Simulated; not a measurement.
# Do energy and pressure agree? Two volumes of BP (R3m, 2 atoms in the cell)

```xyz
2
Lattice="0.0000 2.2814 2.2814 2.2814 0.0000 2.2814 2.2814 2.2814 0.0000" Properties=species:S:1:pos:R:3 pbc="T T T"
B      0.0289     0.0289     0.0289
P      1.1407     1.1407     1.1407
```

Level of theory: PBE (plane waves, PAW).

Settings: basis.ecutwfc = 1010 eV; kpoints.mp_grid.grid = 9 9 9; hamiltonian.xc = pbe; hamiltonian.pseudopotentials = {kind: paw} (the program's default PAW files); scf.occupations.method = fermi_dirac; scf.occupations.width = 0.05 eV. This cutoff ends a ladder whose last two steps agree within 1 meV/atom.

The second cell is the first with its lattice scaled by 0.98, at the same fractional positions.

The starting cell has typed, rounded lattice constants, without a prior relaxation at this level. Its lattice was rescaled by up to half a per cent. One atom was moved a little off its site on purpose. Forces in the first cell exceed 1 eV/Å. The program's pressure includes its estimate of the finite-basis (Pulay) stress.

| cell | volume (Å³/atom) | pressure (GPa) | F less the first cell's (meV/atom) |
|---|---|---|---|
| first | 11.8734 | -1.28 | 0.00 |
| second | 11.1752 | 9.39 | ? |

Estimate the energy of the second cell from the pressures, and the bulk modulus between the two volumes.

With P = −dF/dV, the trapezoid gives ΔF ≈ −(P₁ + P₂)/2 · ΔV = −(4.055 GPa) · (-0.6982 Å³) = 17.67 meV/atom (1 eV/Å³ = 160.22 GPa). The modulus at fixed fractional positions is B = −ΔP/Δln V = 176 GPa, a mean over the interval. P(V) is curved, so the trapezoid lies high by about |ΔV|³·B·(1 + B′)/(12·V̄²) = 1.17 meV/atom for an assumed B′ = 4, which leaves 16.50 meV/atom. The runs gave 16.58 meV/atom, a miss of 0.08 meV/atom. Cases were kept where this miss is small, so the page shows the method and is no test of it.

Left out of this page: 15 runs of the series outside the window shown, repeating another row's setting, or not comparable.

Keys are those of the program.
